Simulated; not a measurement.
Consider Cs₂AgBiBr₆ (space group Fm-3m, No. 225; a = 11.1874 Å).

Structures relaxed with DFT with PBEsol, PAW potentials and a 420 eV plane-wave cutoff, without spin-orbit coupling.

Base:

Simulated powder pattern, Mo Kα, λ = 0.71073 Å (kinematic, ideal powder, no thermal factors, no anomalous dispersion; the 8 strongest lines at most, above 2 %, up to 2θ = 40°):

| 2θ (°) | I/Imax (%) | hkl |
|---|---|---|
| 10.31 | 69 | (220) |
| 12.63 | 32 | (222) |
| 14.60 | 100 | (400) |
| 17.90 | 35 | (422) |
| 20.70 | 78 | (440) |
| 25.43 | 29 | (444) |
| 33.01 | 39 | (840) |
| 36.27 | 29 | (844) |

After one change:

Simulated powder pattern, Mo Kα, λ = 0.71073 Å (kinematic, ideal powder, no thermal factors, no anomalous dispersion; the 8 strongest lines at most, above 2 %, up to 2θ = 40°):

| 2θ (°) | I/Imax (%) |
|---|---|
| 10.16 | 69 |
| 12.46 | 32 |
| 14.39 | 100 |
| 17.65 | 35 |
| 20.41 | 79 |
| 25.06 | 29 |
| 32.53 | 40 |
| 35.74 | 29 |

Name the change that was made.
(A) pressure −1 GPa
(B) pressure 3 GPa
(C) pressure 1.5 GPa
(D) pressure 7.5 GPa

A, pressure −1 GPa. Its volume per atom is 36.53 Å³ against 35.00 Å³, and its space group is Fm-3m (No. 225).

Load acts through the strain it causes; cell and atoms are relaxed under it. Stability against distortions was not tested. No other phases were tried under pressure.
